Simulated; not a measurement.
Consider YN in the rock salt structure (space group Fm-3m, No. 225; a = 4.906 Å). Axes: x, y, z lie along the cube axes.

Method: plane-wave PAW DFT at the PBE level (unnamed code 420 eV), spin-orbit coupling left out.

For the base:

The valence-band top at Γ is 0.00, 0.00, 0.00 eV and the smallest direct gap is 0.61 eV. The valley order is X along ⟨100⟩ 0.21 eV.

Now apply this change: a pure shear with ε_xy = ε_yx = 0.0171; the atoms relax in the strained cell.

Problem. How does this affect the valence-band top at Γ, smallest direct gap, stress and valley order?

Solution. The valence-band top at Γ (three highest levels, from the VBM) becomes 0.00, -0.08, -0.15 eV (base: 0.00, 0.00, 0.00 eV); the smallest direct gap drops by 0.11 eV, from 0.61 eV to 0.50 eV; the stress (xx, yy, zz, yz, xz, xy; compression positive) comes out as (0.07, 0.07, -0.11, 0.00, 0.00, -4.24) GPa; the valley order (the lowest conduction-band minima on the path, energy above the VBM, named in the base's zone) becomes X along [001] 0.13 eV; X along [100] 0.13 eV (base: X along ⟨100⟩ 0.21 eV).

Stability against distortions was not tested. A zero or small gap of YN can be the functional's error rather than a property of the material.
